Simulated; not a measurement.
# Unnamed-code run on AlB2 (P6mm, 3 atoms in the cell): self-consistent single point

Computed with PBEsol, default PAW files made with PBE (plane waves; the unnamed code).

Input:

Unnamed-code input:
```yaml
# AlB2
crystal:
  lattice:
    - [1.500485, -2.598916, 0.000000]
    - [1.500485, 2.598916, 0.000000]
    - [0.000000, 0.000000, 3.250220]
  atoms:
    - { symbol: Al, position: [0.000000, 0.000000, 0.015384] }
    - { symbol: B, position: [0.333333, 0.666667, 0.500000] }
    - { symbol: B, position: [0.666667, 0.333333, 0.500000] }
basis:
  ecutwfc: 420.0
kpoints:
  mp_grid: { grid: [13, 13, 10] }
hamiltonian:
  xc: pbesol
  pseudopotentials: { kind: paw }
scf:
  occupations: { method: gaussian, width: 0.1 }
output:
  forces: true
  eigenvalues: true
  stress: true
```

Log, with long lists cut:

```
WARN the atoms were moved onto the symmetric positions of the space group found under crystal.symmetry.tolerance 1.0e-5 (fractional …
WARN dft: RAYON_NUM_THREADS=1 ignored (pool sized by the plan → 1); use --threads N
Pseudopotentials: kind: paw
Pseudopotential: Al, paw, valence charge 3
Pseudopotential: B, paw, valence charge 3
Crystal: 3 atoms, lattice volume = 25.349 Å³
Basis set: ecut = 420 eV, 491 PW (Γ), exchange–correlation on 48×48×48 points (8 copies of the dense FFT grid, shifted against one another)
Bands: 9, of which v1, the nominal top of the filled ones, is band 5 counted from 1 (4 counted from 0)
Symmetry: 12 space group operations
Space group: P6mm (ITA 183), of the structure as read, at distance tolerance 2.9e-5 Å
k-points: 126 of 1690 (time reversal used)
PAW frozen core: Al, regenerated for the run's functional, and the local potential with it
PAW frozen core: B, regenerated for the run's functional, and the local potential with it
Initial density: superposition of atomic densities (neutral atoms: chi_scale 0, normalization atom), corrected by the library's trained network
Initial wavefunctions: pseudopotential atomic-orbital guess
Eigensolver: davidson
Functional: x = pbesol(κ = 0.804, μ = 0.12345679012345678), c = pbesol(β = 0.046)
SCF iter   1: F=—  HF=-830.075795 eV  |F-HF|=—  |Δ(HF+E_count)|=         —  Δρ=2.18e-3  dr2=1.36e-3  ethr=1.77e-3  ⟨swp⟩=5.3  Hψ=7698  notcnv=0
all-band conjugate gradients solve this SCF's bands
preconditioner: auto → none
SCF iter   2: F=—  HF=-830.075671 eV  |F-HF|=—  |Δ(HF+E_count)|=   1.24e-4  Δρ=1.28e-3  dr2=5.17e-4  ethr=1.51e-5  ⟨swp⟩=1.3  Hψ=2244  notcnv=0
SCF iter   3: F=—  HF=-830.075536 eV  |F-HF|=—  |Δ(HF+E_count)|=   1.35e-4  Δρ=8.81e-5  dr2=1.69e-6  ethr=5.75e-6  ⟨swp⟩=2.5  Hψ=1507  notcnv=0
SCF iter   4: F=—  HF=-830.075534 eV  |F-HF|=—  |Δ(HF+E_count)|=   1.91e-6  Δρ=2.77e-5  dr2=1.32e-7  ethr=1.87e-8  ⟨swp⟩=2.4  Hψ=1612  notcnv=0
iter 5 did not close the SCF: its close was put off for the readings that it lacked (scf_convergence_deferred on its scf_iter line)
SCF iter   5: F=-830.075534 eV  HF=-830.075534 eV  |F-HF|=5.66e-9  |Δ(HF+E_count)|=   2.73e-8  Δρ=9.15e-6  dr2=1.23e-8  ethr=1.47e-9  ⟨swp⟩=2.5  Hψ=1594  notcnv=0
SCF iter   6: F=-830.075534 eV  HF=-830.075534 eV  |F-HF|=4.27e-11  |Δ(HF+E_count)|=   1.88e-9  Δρ=2.02e-6  dr2=2.34e-10  ethr=1.36e-10  ⟨swp⟩=3.4  Hψ=4973  notcnv=0
SCF 1 converged in 6 iterations: F = -830.075534 eV  dr2 = 2.34e-10
SCF converged after 6 iterations
Free energy (F): -830.075534 eV
Harris-Foulkes:  -830.075534 eV  (|F-HF|=4.27e-11)
Internal energy: -830.072085 eV  (E = F + TS)
E sigma→0 (E₀):  -830.073809 eV
Entropy (-TS):   -0.003450 eV (-1.150 meV/atom)
Fermi energy:    11.896409 eV
--- Per-component energies (eV) ---
  E_band       = 44.489734
  E_kinetic    = 127.660986
  E_local      = -30.479511  (includes V_loc(G=0)·N_el)
  E_nonlocal   = 31.708751
  E_hartree    = 16.810592
  E_xc         = -106.222668
  E_vxc        = -109.116394  (∫ρ·V_xc dr)
  E_paw        = -605.555301  (= ΣΔE_a)
  E_vpaw       = -8.905300  (= ΣTr[D̂ρ^β])
  E_aug_tail   = -0.000010  (compensation charges beyond the density's cutoff)
  E_ewald      = -264.043486
  E_core_change = 0.048561  (= ΣΔE_core)
  E_smearing   = -0.003450  (= −TS)
  E_closure    = 0.000000  (closes the sum)
  Σ components = -830.075534   (vs F -830.075534, Δ=0.00e0)
--- Forces (eV/Å), atoms counted from 1 ---
  atom   1  Al     0.00000000     0.00000000    -0.41037578
  atom   2  B      0.00000000     0.00000000     0.20518615
  atom   3  B      0.00000000     0.00000000     0.20518615
  max |Σ_I F_I| component: 3.48e-6 eV/Å
--- Stress (GPa, compression-positive) ---
       -0.284809      -0.000000       0.000000
       -0.000000      -0.284809       0.000000
        0.000000       0.000000       2.295346
  P = ⅓ Tr σ = 0.5752 GPa (5.752 kbar)
  The stress holds the Pulay correction. Without it, at fixed plane waves, as pw.x and ABINIT print it: P = 0.3442 GPa
--- Band table (eV; the first three rows and the last of 126) ---
  k-point 0: bands = ["-3.9730", "6.7280", "10.2391", "10.2391", "11.3048", "15.1929", "15.1929", "18.8103", "20.9670"]
  k-point 1: bands = ["-3.8563", "5.7943", "10.2961", "10.2961", "12.4626", "15.2733", "15.2733", "18.7497", "21.0675"]
  k-point 2: bands = ["-3.5119", "4.1219", "10.4514", "10.4514", "14.7967", "15.5023", "15.5023", "18.6021", "21.3271"]
  k-point 125: bands = ["2.7853", "3.9021", "4.0839", "6.0037", "7.1882", "10.4648", "20.4716", "22.4114", "23.8164"]
```

The run converged in 6 iterations.

The starting cell has typed, rounded lattice constants, without a prior relaxation at this level. Its lattice was rescaled by up to half a per cent. One atom was moved a little off its site on purpose. The unnamed code's pressure includes its estimate of the finite-basis (Pulay) stress.
